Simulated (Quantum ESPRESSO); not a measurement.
Quantum ESPRESSO is run on GeTe (R3m, 2 atoms in the cell), and the run fails. The aim is a self-consistent single point with DFT, PBE, plane waves, PSlibrary PAW (PBE) pseudopotentials.

Input:

```fortran
&control
    calculation = 'scf'
    prefix = 'run'
    outdir = './work'
    pseudo_dir = './'
    verbosity = 'high'
    tprnfor = .true.
    tstress = .true.
/
&system
    ibrav = 5
    A = 4.4824677120
    cosAB = 0.547378498537
    nat = 2
    ntyp = 2
    ecutwfc = 8
    ecutrho = 48
    occupations = 'fixed'
    nbnd = 7
/
&electrons
    conv_thr = 1.0d-9
    mixing_beta = 0.7
/
ATOMIC_SPECIES
Ge    72.6300  Ge.pbe-n-kjpaw_psl.1.0.0.UPF
Te   127.6000  Te.pbe-n-kjpaw_psl.1.0.0.UPF
ATOMIC_POSITIONS crystal
Ge    0.9922300000    0.9922300000    0.9922300000
Te    0.5287770000    0.5287770000    0.5287770000
K_POINTS automatic
9 9 9  1 1 1
```

The program printed (abridged):

```
     Self-consistent Calculation

     iteration #  1     ecut=     8.00 Ry     beta= 0.70

---- Real-time Memory Report at c_bands before calling an iterative solver
            64 MiB given to the printing process from OS
            12 MiB allocation reported by mallinfo(arena+hblkhd)
------------------

     Threshold (ethr) on eigenvalues was too large:
     Diagonalizing with lowered threshold

---- Real-time Memory Report at c_bands before calling an iterative solver
            64 MiB given to the printing process from OS
   [... lines left out ...]

     negative rho (up, down):  5.145E-01 0.000E+00

     total energy              =    -526.78708322 Ry
     estimated scf accuracy    <          2.5E-09 Ry

     iteration #100     ecut=     8.00 Ry     beta= 0.70

---- Real-time Memory Report at c_bands before calling an iterative solver
            70 MiB given to the printing process from OS
            19 MiB allocation reported by mallinfo(arena+hblkhd)
------------------

     negative rho (up, down):  5.145E-01 0.000E+00

     total energy              =    -526.78708321 Ry
     estimated scf accuracy    <          2.2E-09 Ry
     End of self-consistent calculation

     convergence NOT achieved after 100 iterations: stopping

   JOB DONE.
```

Q: What is wrong, and how is it fixed?

A: The fault is a basis or grid far too coarse for these potentials. The error of an incomplete plane-wave basis or grid does not cancel at such settings. To fix it, restore the cutoff that the potentials need and check convergence. The run ended unconverged after 100 iterations.

An input that runs soundly differs in these lines (not the only fix; some lines may just follow from the change or write a value another way):
```diff
-    ecutwfc = 8
-    ecutrho = 48
+    ecutwfc = 40
+    ecutrho = 240
```

With that input, the run converged in 8 iterations: free energy E − TS -7166.6635 eV; top of the valence band (on the code's own zero) 5.30 eV; gap on the k-point mesh 0.72 eV; pressure -1.34 GPa; largest force (vector length) 0.004 eV/Å (DFT, PBE, plane waves, PSlibrary PAW (PBE) pseudopotentials).

On the sound input: the starting cell comes from a database of computed structures (which also holds hypothetical and non-ambient phases and stackings), without a prior relaxation at this level. Its lattice was rescaled by a random factor within 2.5 % of one. Spin-orbit coupling is off. The shifted mesh does not hold Γ, so a gap read on it misses any band edge there.
